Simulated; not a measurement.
A stack in vacuum: Pb-slab (1×1, four close-packed atomic layers) on MoTe2 (1×1), started at antiparallel, no shift (MoTe2 trigonal-prismatic (1H); facing atoms over hollows or bridges; layers strained to one cell); the local minimum reached from a spacing of 2.9 Å, and another start can end elsewhere.

Values marked by level come from PBE+D3(BJ) (plane waves to 420 eV, PAW); PBE (plane waves to 420 eV, PAW); r2SCAN (plane waves to 500 eV, PAW). Geometries and values that name no level are of the first. Scalar-relativistic, without spin–orbit coupling; the runs are not spin-polarised; with elements this heavy it can move edges by tenths of an eV. Its k-point mesh 15×15×1, Fermi–Dirac width 0.05 eV. A dipole correction is on.

Task: Predict its spacing, binding and band alignment.

Result: 
* **gap between facing atomic planes**: 3.17 Å
* **step of the vacuum level across the stack (top less bottom)**: -0.26 eV
* **in-plane strain of Pb-slab against the same thin slab relaxed alone**: +1.0 %
* **interaction energy of the frozen layers**: -37.8 meV/Å²
* **interaction energy without the D3 term at this geometry**: -1.2 meV/Å²
* **interaction energy at r2SCAN, without a dispersion term, at this geometry**: -5.5 meV/Å²
* **spacing and interaction energy when relaxed at plain PBE (a flat surface, so the spacing is loose)**: 3.6 Å and -5.0 meV/Å²
* **work functions of the lower and upper faces**: 4.16 and 3.90 eV
* **electron and hole barriers of MoTe2, by shifting the isolated sheet's edges rigidly with the potential inside it**: 0.52 and 0.67 eV
* **work function of the Pb-slab alone, without MoTe2**: 3.78 eV
* **electron barrier by the Schottky–Mott rule, from the layers frozen as in the stack**: 0.16 eV
